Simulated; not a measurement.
The starting structures come from a database of crystals and need not be the phases stable at ambient conditions.

## Evanescent states of CsF (Fm-3m, rock salt, 2 atoms a cell, 27.2 Å³ an atom) along the normal of (111)

Method: r2SCAN (plane waves, PAW).

The gap is the functional's own. No spin-orbit coupling. Mid-gap values are those at the computed energy nearest the middle.

Energies count from the valence-band top; κ is the least over a 12×12 mesh across the current.

| E (eV) | κ (1/Å) | where |
|---|---|---|
| 0.14 | 0.262 | off Γ |
| 0.42 | 0.419 | off Γ |
| 0.70 | 0.476 | Γ |
| 0.98 | 0.492 | Γ |
| 1.26 | 0.502 | Γ |
| 1.54 | 0.506 | Γ |
| 1.82 | 0.506 | Γ |
| 2.10 | 0.504 | Γ |
| 2.38 | 0.498 | Γ |
| 2.66 | 0.490 | Γ |
| 2.94 | 0.480 | Γ |
| 3.22 | 0.468 | Γ |
| 3.50 | 0.453 | Γ |
| 3.78 | 0.436 | Γ |
| 4.06 | 0.416 | Γ |
| 4.34 | 0.394 | Γ |
| 4.62 | 0.368 | Γ |
| 4.90 | 0.338 | Γ |
| 5.18 | 0.302 | Γ |
| 5.46 | 0.259 | Γ |
| 5.74 | 0.202 | Γ |
| 6.02 | 0.113 | Γ |

Question: How thick must the barrier be to attenuate the transmission by 10^4 when the electrodes' Fermi level lies at 1.54 eV, and what attenuation does that film give at 5.46 eV?

Answer: d = 4 ln 10 / (2 × 0.506) = 9.1 Å. At 5.46 eV it gives 4 × 0.259/0.506 = 2.0 decades.
